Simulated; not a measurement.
Starting geometry of a relaxation of a model of amorphous Si$_{24}$O$_{48}$H$_{2}$, as a machine-learned potential (CHGNet) left it. It is a model cell: composition and starting density were chosen by hand, and all elements were melted together. Formal charges leave 2 electrons over.

```
HO24Si12
1.0
   10.31783     0.00000     0.00000
    0.00000    10.31783     0.00000
    0.00000     0.00000    10.31783
Si O H
24 48 2
Cartesian
  0.25032   1.65224   4.24753
 10.12176   5.02738   7.21888
  6.84036   7.74935   1.04628
  3.82485   0.82350   5.95717
  0.82550   7.06830   1.20160
  1.27711   2.15371   6.99694
  8.85933   7.08436   3.17791
 10.03433   4.48707   3.52755
  4.78111   5.88624   4.97123
  0.41366   1.76428   9.92498
  1.83258   5.92927   5.25650
  8.46512   9.87397   4.58534
  7.15909   5.68144   7.08445
  5.76327   1.32010   3.38454
  9.67786   4.71122  10.13578
  4.66604   0.39500   0.89629
  5.88973   0.74009   8.35714
  6.65362   5.23030  10.07925
  3.73837   8.21823   1.60660
  9.32472   9.22491  10.11461
  2.45378   2.34685   2.01720
  3.30686   8.42922   4.57805
  4.91355   4.14866   2.29036
  7.83793   8.85394   7.52140
  7.46151   7.29317   7.21567
  7.70889   6.83089   2.07531
  2.00999   7.45093   4.70102
  6.60857   9.59830   8.27064
  6.58005   6.85983  10.02759
  1.17543   4.84279   4.20684
  4.65230   7.53229   4.90892
  5.33029   7.78524   1.71930
  5.33811   1.02619   9.88528
  5.77906   0.24550   2.14320
  4.67000   0.61027   7.30191
  9.96841   5.51842   8.75740
  9.55151   2.96108   4.02263
  5.02416   5.28967   3.45711
  2.78773   2.03231   6.35953
  9.86671   0.44291   0.05066
  5.80028   2.84995   2.83454
  9.83163   3.11573   9.84046
  8.28626   8.40128   3.97785
  7.89214   8.98350   0.63184
  2.47573   7.19140   1.27616
  8.12719   4.78619   0.30768
  6.02854   5.46778   5.92776
  0.04220   7.41906   2.61112
  1.13412   1.46289   8.47411
  3.10397   9.72710   5.55024
  1.61044   1.89206   3.37025
  3.30268   3.75547   2.15941
  0.76279   6.11551   6.47892
  0.39513   1.40255   5.84806
  1.48589   2.21821   0.73932
  0.66067   3.64759   7.10795
  3.38014   8.93802   3.03306
  8.56946   4.92918   6.67314
  3.62364   1.29486   1.73307
  5.53402   4.60342   0.81686
  3.34250   5.34932   5.58604
  6.56830   4.90007   8.44994
  6.93796   1.90904   7.93648
  0.39364   5.49110   0.85999
  3.83343   9.37759   0.45666
  0.20009   8.16413   0.16999
  4.75861   1.20057   4.64169
  9.73792   0.27851   3.85966
  8.23577   9.73517   6.16789
  8.96425   5.66648   4.00534
  7.33836   0.91137   4.08622
  9.11706   8.96866   8.51710
  7.92466   1.71192   3.99613
  6.68645   2.84031   8.10819
```

Level of theory: PBE, scalar-relativistic without spin-orbit coupling (plane waves to 420 eV, PAW). Sampling: the zone centre alone; Fermi-Dirac width 0.02 eV; no spin polarisation. The cell is held.

Cut-offs for bonds: Si-Si 2.60 Å, Si-O 2.00 Å, Si-H 1.70 Å, O-O 1.58 Å, O-H 1.16 Å, H-H 0.90 Å. Two cations that share two anions don't count as bonded, nor two that share one unless they lie closer than Si-Si 2.38 Å.

### Question
What does the relaxation do?

### Answer
The energy falls by 12 meV/atom in 16 steps, and the largest force component goes from 2.68 to 0.027 eV/Å. The run converged. Stress components of up to 3.2 GPa stay. Mean coordination at one set of cut-offs (metal atoms count anions alone where O, N, F or Cl are present): Si 3.96 to 3.96, O 2.02 to 2.02, H 1.00 to 1.00. A later run seeded with moments lost them.

### Question
How do the atoms move (Å, apart from the cell's own change and a common shift)?

### Answer

```
atom     dx     dy     dz
----  -----  -----  -----
O64    0.11   0.17  -0.20
Si8   -0.08  -0.08  -0.26
H74    0.21  -0.06   0.09
O55    0.09  -0.22   0.01
O63    0.15  -0.08   0.14
O59    0.10   0.07   0.18
O42    0.15   0.06   0.06
O66    0.03   0.16   0.00
O37   -0.09  -0.09   0.11
O40   -0.11   0.07  -0.09
O35    0.08   0.13   0.00
O65   -0.04   0.12   0.07
O36   -0.12  -0.04  -0.05
H73    0.08   0.07   0.07
O47   -0.08  -0.10   0.02
Si11  -0.09  -0.06  -0.07
O69   -0.11  -0.05  -0.03
O30   -0.09   0.00  -0.08
Si5    0.00   0.11  -0.03
O45    0.00   0.11   0.01
O54    0.05  -0.09   0.03
O50    0.08  -0.02   0.07
O57    0.07   0.00   0.08
Si16   0.02   0.09   0.06
O32   -0.01   0.06  -0.08
O68    0.04  -0.07   0.05
O31   -0.01  -0.04   0.09
O58   -0.06  -0.06  -0.05
O34    0.08   0.05  -0.01
O61   -0.07  -0.05  -0.04
O25   -0.08  -0.05  -0.03
Si19   0.00   0.08   0.03
Si24  -0.07  -0.05  -0.02
O53   -0.06  -0.04  -0.04
Si2   -0.06  -0.05  -0.04
O72   -0.06  -0.05  -0.04
Si20  -0.04   0.05  -0.05
O28   -0.06  -0.05   0.01
Si9   -0.06  -0.04   0.02
Si13  -0.04  -0.06  -0.02
Si22   0.00  -0.03   0.07
O71    0.04   0.06   0.00
O41    0.04   0.05   0.04
O44   -0.03   0.02  -0.06
O43   -0.05   0.00  -0.04
Si15   0.04   0.04   0.03
O48   -0.03   0.03  -0.04
Si1   -0.04  -0.01   0.05
Si21  -0.01   0.00   0.06
O62   -0.01  -0.06   0.01
Si17   0.04   0.00   0.04
O49    0.05   0.00   0.01
O38   -0.04   0.03  -0.01
O56   -0.03  -0.04  -0.02
O51   -0.03   0.01   0.04
O33   -0.02   0.04   0.02
Si3    0.00   0.00  -0.05
O26   -0.01   0.01  -0.04
Si14   0.03   0.04   0.00
O29    0.01  -0.02  -0.04
Si4    0.03   0.02   0.01
O67    0.04   0.01   0.01
Si18   0.03  -0.02   0.00
Si10   0.04   0.00   0.01
O46    0.02  -0.02   0.00
O70   -0.01   0.01  -0.03
Si7   -0.02  -0.02  -0.02
O27   -0.01  -0.01   0.02
Si12  -0.01  -0.01  -0.02
O52   -0.01   0.01  -0.02
Si6    0.01  -0.02   0.00
O39    0.02   0.00   0.01
O60    0.01   0.00   0.00
Si23  -0.01   0.01   0.00
```
